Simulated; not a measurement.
# Ir, response to strain

Start from Ir in the fcc (Cu type) structure (space group Fm-3m, No. 225; a = 3.872 Å; relaxed with 0.1 eV smearing). Axes: x, y, z lie along the cube axes.

Strains are applied to the cell and any free atomic positions relax.

All numbers come from PBE (PAW, without spin-orbit coupling).

Notes on the quantities. energy relative to the base: free energy F.

```json
[
 {"uniaxial strain ε_zz (%)": "0", "energy relative to the base (meV/atom)": "0.0"},
 {"uniaxial strain ε_zz (%)": "0.5", "energy relative to the base (meV/atom)": "0.7"},
 {"uniaxial strain ε_zz (%)": "1", "energy relative to the base (meV/atom)": "2.6"},
 {"uniaxial strain ε_zz (%)": "1.5", "energy relative to the base (meV/atom)": "?"},
 {"uniaxial strain ε_zz (%)": "2", "energy relative to the base (meV/atom)": "10.1"},
 {"uniaxial strain ε_zz (%)": "2.5", "energy relative to the base (meV/atom)": "15.6"},
 {"uniaxial strain ε_zz (%)": "3", "energy relative to the base (meV/atom)": "22.2"}
]
```

Task: Fit ΔE = Aε² + Bε³ (ε in %) to the rows shown and predict the withheld row.

Result: Least squares on the printed values gives A = 2.65 and B = -0.061 meV/atom (largest residual 0.0 meV/atom); this predicts 5.8 meV/atom, and the run gives 5.7 meV/atom, in agreement.

Whether these cells are dynamically stable was not tested. All final runs are without spin polarisation.
